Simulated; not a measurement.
The reference is C in the diamond structure (space group Fd-3m, No. 227; a = 3.572 Å).

(Cell as relaxed with PBE.)

Levels (PAW, earlier PAW set): PBE (420 eV, no spin-orbit coupling); PBEsol (420 eV, no spin-orbit coupling).

Each level relaxes its own structure.

| base | PBE | PBEsol |
|---|---|---|
| volume per atom | 5.70 Å³ | 5.61 Å³ |
| lattice parameter a | 3.572 Å | 3.554 Å |
| band gap | 4.13 eV | 4.04 eV |

Modification: every lattice vector is stretched by 0.33 %; the atoms relax in the strained cell.

| quantity | PBE | PBEsol |
|---|---|---|
| band gap | 4.11 eV | (withheld) |
| pressure | -4.19 GPa | (withheld) |
| gap character | indirect, Γ → Γ–X (71 % along) | (withheld) |
| hole mass (degenerate bands, along [100]) | 0.30, 0.30, 0.51 mₑ (at Γ) | (withheld) |
| smallest direct gap | 5.55 eV | (withheld) |

Problem. Predict the PBEsol column.

Solution. 
- band gap, PBEsol: 4.01 eV
- pressure, PBEsol: -4.36 GPa
- gap character, PBEsol: indirect, Γ → Γ–X (75 % along)
- hole mass (degenerate bands, along [100]), PBEsol: 0.29, 0.29, 0.52 mₑ (at Γ)
- smallest direct gap, PBEsol: 5.54 eV

PBE's band gap lies 0.093 eV above PBEsol's; PBE's pressure lies 0.17 GPa above PBEsol's; PBE's smallest direct gap lies 0.01 eV above PBEsol's; both gaps are indirect, from Γ to a point along Γ–X. The 71 % and 75 % are neighbouring points of the sampled k-path, so their difference is not resolved. Neither level is exact; PBEsol is the comparison here, not a measurement.

Masses are band curvatures over ±0.01 Å⁻¹ around the edge. Whether these cells are dynamically stable was not tested.
